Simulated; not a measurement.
(SrSnO3)4/(LaScO3)4 cubic perovskite (001) superlattice on SrSnO3 (SrSnO3 and LaScO3 held in this type, which need not be the stable form; untilted, as the cell's symmetry holds it, where a distortion can lie lower; ending in P4mm with a mean c/a of 1.02, so no longer cubic)

A (001) superlattice of 4 unit cells of SrSnO3 and 4 of LaScO3 (both in the cubic perovskite type), in-plane lattice that of SrSnO3; the cell holds Sr4O24Sn4La4Sc4 (SrSnO3 and LaScO3 held in this type, which need not be the stable form; untilted, as the cell's symmetry holds it, where a distortion can lie lower; ending in P4mm with a mean c/a of 1.02, so no longer cubic).

Calculation: PBE (plane waves to 420 eV, PAW). Scalar-relativistic, without spin–orbit coupling. Its k-point mesh 9×9×1, Fermi–Dirac width 0.05 eV.

| Quantity | Result |
|---|---|
| period | 33.43 Å |
| in-plane lattice vector | 4.107 Å |
| strain of bulk LaScO3 held on this lattice, in plane and along the normal | +0.89 %, then -0.41 % |
| band offsets | not given, since the middle of a layer isn't like its bulk (the averaged potential bends, or planes rumple or pair) |

```yaml
crystal:
  lattice:
    - [4.10695, 0.00000, 0.00000]
    - [0.00000, 4.10695, 0.00000]
    - [0.00000, 0.00000, 33.43368]
  atoms:
    - { symbol: Sr, position: [0.00000, 0.00000, 0.01202] }
    - { symbol: O, position: [0.50000, 0.50000, 0.00396] }
    - { symbol: Sn, position: [0.50000, 0.50000, 0.06667] }
    - { symbol: O, position: [0.50000, 0.00000, 0.06348] }
    - { symbol: O, position: [0.00000, 0.50000, 0.06348] }
    - { symbol: Sr, position: [0.00000, 0.00000, 0.13330] }
    - { symbol: O, position: [0.50000, 0.50000, 0.12749] }
    - { symbol: Sn, position: [0.50000, 0.50000, 0.19043] }
    - { symbol: O, position: [0.50000, 0.00000, 0.18678] }
    - { symbol: O, position: [0.00000, 0.50000, 0.18678] }
    - { symbol: Sr, position: [0.00000, 0.00000, 0.25660] }
    - { symbol: O, position: [0.50000, 0.50000, 0.25109] }
    - { symbol: Sn, position: [0.50000, 0.50000, 0.31399] }
    - { symbol: O, position: [0.50000, 0.00000, 0.31032] }
    - { symbol: O, position: [0.00000, 0.50000, 0.31032] }
    - { symbol: Sr, position: [0.00000, 0.00000, 0.38041] }
    - { symbol: O, position: [0.50000, 0.50000, 0.37464] }
    - { symbol: Sn, position: [0.50000, 0.50000, 0.43746] }
    - { symbol: O, position: [0.50000, 0.00000, 0.43442] }
    - { symbol: O, position: [0.00000, 0.50000, 0.43442] }
    - { symbol: La, position: [0.00000, 0.00000, 0.50970] }
    - { symbol: O, position: [0.50000, 0.50000, 0.49741] }
    - { symbol: Sc, position: [0.50000, 0.50000, 0.56366] }
    - { symbol: O, position: [0.50000, 0.00000, 0.55392] }
    - { symbol: O, position: [0.00000, 0.50000, 0.55392] }
    - { symbol: La, position: [0.00000, 0.00000, 0.63744] }
    - { symbol: O, position: [0.50000, 0.50000, 0.62346] }
    - { symbol: Sc, position: [0.50000, 0.50000, 0.68996] }
    - { symbol: O, position: [0.50000, 0.00000, 0.68073] }
    - { symbol: O, position: [0.00000, 0.50000, 0.68073] }
    - { symbol: La, position: [0.00000, 0.00000, 0.76441] }
    - { symbol: O, position: [0.50000, 0.50000, 0.75015] }
    - { symbol: Sc, position: [0.50000, 0.50000, 0.81675] }
    - { symbol: O, position: [0.50000, 0.00000, 0.80760] }
    - { symbol: O, position: [0.00000, 0.50000, 0.80760] }
    - { symbol: La, position: [0.00000, 0.00000, 0.89097] }
    - { symbol: O, position: [0.50000, 0.50000, 0.87693] }
    - { symbol: Sc, position: [0.50000, 0.50000, 0.94330] }
    - { symbol: O, position: [0.50000, 0.00000, 0.93397] }
    - { symbol: O, position: [0.00000, 0.50000, 0.93397] }
```
